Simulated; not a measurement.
The slab is alpha-Al2O3(0001), fully hydroxylated, (sqrt3 x sqrt3)R30 cell, 3 oxygen layers, lowest OH layer fixed; cell 8.3 x 8.3 Å at 120°; about 4 Å thick over its heavy atoms, 18 atoms held. These are PBE-D3(BJ) (plane waves to 420 eV, PAW) values and carry that method's errors. Sampling: 1x1x1 k points. The slab states were run without spin polarisation. A thicker slab, a larger cell or a denser mesh can move such energies by a tenth of an eV or more. All energies are electronic energies at 0 K, without vibrations.

Step: H2O attacks the fragment of SiH4 (twice exchanged) and H2 forms, starting from the surface left by an earlier step (the surface fragment of SiH4 exchanges a second ligand with a neighbouring O-H group), after H2 has left. Start, atoms near the reaction:

```csv
atom,x (Å),y (Å),z (Å)
O(1),-1.890,2.790,6.392
O(3),-3.869,4.223,6.275
O(6),-1.592,5.449,6.108
O(7),-4.071,1.250,6.155
O(8),-6.416,2.787,6.169
Al(9),-2.439,1.397,5.308
Al(13),-2.392,4.164,4.895
H(53),-1.576,0.059,7.110
H(54),-1.572,5.225,7.052
H(55),-4.664,2.030,6.114
H(56),-6.623,3.028,7.081
Si(a0),-2.988,3.468,7.423
H(a2),-2.271,4.421,8.345
H(a3),-3.783,2.591,8.316
O(c0),-2.994,-0.061,8.585
H(c1),-3.467,0.551,7.983
H(c2),-3.388,-0.909,8.311
```

An image on its path:

| atom | x (Å) | y (Å) | z (Å) |
|---|---|---|---|
| O(1) | -1.793 | 2.816 | 6.240 |
| O(3) | -3.829 | 4.140 | 6.364 |
| O(6) | -1.592 | 5.460 | 6.106 |
| O(7) | -4.068 | 1.258 | 6.104 |
| O(8) | -6.409 | 2.792 | 6.151 |
| Al(9) | -2.421 | 1.381 | 5.263 |
| Al(13) | -2.361 | 4.136 | 4.896 |
| H(53) | -1.212 | 0.440 | 7.041 |
| H(54) | -1.585 | 5.271 | 7.056 |
| H(55) | -4.652 | 2.045 | 6.033 |
| H(56) | -6.533 | 3.023 | 7.080 |
| Si(a0) | -2.825 | 3.354 | 7.417 |
| H(a2) | -2.207 | 4.312 | 8.378 |
| H(a3) | -5.080 | 3.873 | 8.810 |
| O(c0) | -3.192 | 2.070 | 8.392 |
| H(c1) | -4.753 | 3.210 | 8.979 |
| H(c2) | -3.589 | 1.372 | 7.816 |

Which atoms feel the largest forces, and does the image come before the top or after it?


```csv
atom,Fx,Fy,Fz (eV/Å)
H(c1),-0.29,0.26,0.10
H(a3),-0.26,0.11,0.14
Si(a0),0.10,-0.03,-0.03
```
The image lies after the top, -0.44 eV over the start.
